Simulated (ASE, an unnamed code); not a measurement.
CoSi2 (fluorite type), cell Co32Si64, with the crystal as the starting point [in the CHGNet run: it stayed crystalline; mean temperature 1226 K (target 1200 K); density 4.73 g/cm³, volume +5 % from the start crystal's], 1200 K. 6 frames were taken from MD with the machine-learned potential CHGNet 0.3.0 (ASE) and computed both with PBE run with the unnamed code and with the machine-learned potential CHGNet 0.3.0.

- plane-wave cutoff = 420 eV
- k-points = one point, (1/4, 1/4, 1/4)
- Fermi-Dirac width = 0.103 eV
- spin = not polarised; no spin-orbit coupling

The cell was prepared with CHGNet: settle: 800 steps of 2.0 fs, 1200 K, Langevin with a Berendsen-type barostat every 10 steps; hold: 300 steps, 1200 K, NVT (Langevin) at the mean cell. The single k-point off the zone centre breaks the cell's symmetry and adds a spurious shear stress. A crystal that survives a few picoseconds in a small periodic cell needn't be the stable phase at this temperature. Local magnetic moments are left out. On the run's last frame a denser k-mesh moved the forces by 0.038 eV/Å rms, the static pressure by 0.03 GPa and the free energy by 3 meV/atom, which is about how far such values are converged.

Task: How well does the machine-learned potential reproduce the DFT forces, energies and pressure here?

Result: 
```json
{
  "rms force component in DFT": "1.32 eV/Å",
  "rms force difference, CHGNet less DFT": "0.482 eV/Å",
  "relative_force_difference": "36 %",
  "slope of CHGNet against DFT forces": "0.67",
  "rms_difference_of_relative_energies": "7.8 meV/atom",
  "spread of DFT energies over the frames": "18.1 meV/atom",
  "static pressure, CHGNet less DFT": "-2.58 GPa",
  "force_difference_by_element": "Co 0.461, Si 0.492 eV/Å"
}
```
Forces are off by 36 % of their rms size. The potential was trained on another code's PBE and PBE+U relaxation paths of database crystals (MPtrj), so part of the difference is that of settings: a denser k-mesh moves the DFT forces of one frame by 0.038 eV/Å rms and its pressure by 0.03 GPa.
